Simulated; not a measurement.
Consider interstitial Cd in wurtzite CdSe, charge state +2. The step: a concerted move, in which Cd travels most; the atom moves 1.64 Å along (-0.02, 0.02, -0.23) of the unit cell; the moving atom starts with neighbours Cd at 3.10; Se at 2.58, Se at 2.71, Se at 2.72, Se at 2.80 Å and ends with Cd at 2.94, Cd at 3.29; Se at 2.58, Se at 2.70, Se at 2.79, Se at 2.80 Å. DFT values are from the program (plane-wave PAW, 420 eV unless said) in a cell of 72 host sites, spin-restricted, static, with no finite-size correction. The charge state is imposed; whether it is stable for some Fermi level was not computed. Sites that were not tried may lie lower. For the PBE band: the saddle point's order was not checked.

| Level | Forward barrier (eV) | Cost of the band or of the saddle's single point |
|---|---|---|
| CHGNet universal potential (has no charge state), its own band | 0.13 | - |
| PBE, one k-point at (0.125, 0.250, 0.250), band relaxed | 0.17 | around 5 core-hours (rough) |
| PBE, a 2×2×2 k-point mesh shifted by half a step along c, same geometries | 0.18 | about 40 core-minutes (a rough figure) |
| r2SCAN at 500 eV, one k-point at (0.125, 0.250, 0.250), same geometries | ___ | roughly 14 core-minutes |

Complete the blanks.


- r2SCAN at 500 eV, one k-point at (0.125, 0.250, 0.250), same geometries, Forward barrier (eV): 0.16

The program is a quantum-chemistry and plane-wave code.
